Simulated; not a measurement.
Point defects in ZnS

The parent structure is a 16-atom supercell of ZnS in the zinc blende structure (space group F-43m, No. 216; a = 5.4434 Å) at its relaxed geometry.

One neutral defect a cell, atoms relaxed at fixed cell.

Computed with PBE (PAW, scalar-relativistic without spin-orbit coupling).

```tsv
case	largest displacement of a host atom from its site in the perfect cell	pressure
perfect supercell	–	0.0 GPa
S on a Zn site (antisite), symmetric start	0.16 Å	2.2 GPa
Zn vacancy, symmetric start	0.04 Å	-0.8 GPa
H interstitial (started 2.36 Å from the nearest host atom)	0.01 Å	0.6 GPa
```

Other magnetic orders, which the real material may have, were not ruled out. In so small a cell the defect repeats every few ångströms: this is an ordered compound, not a dilute defect. A case with no gap was solved on a k-mesh chosen for an insulator, which is coarse for it. Defects with a symmetric start kept the site's symmetry and may sit on a saddle; the others started slightly shaken. Seeded moments were not kept for S on a Zn site (antisite).
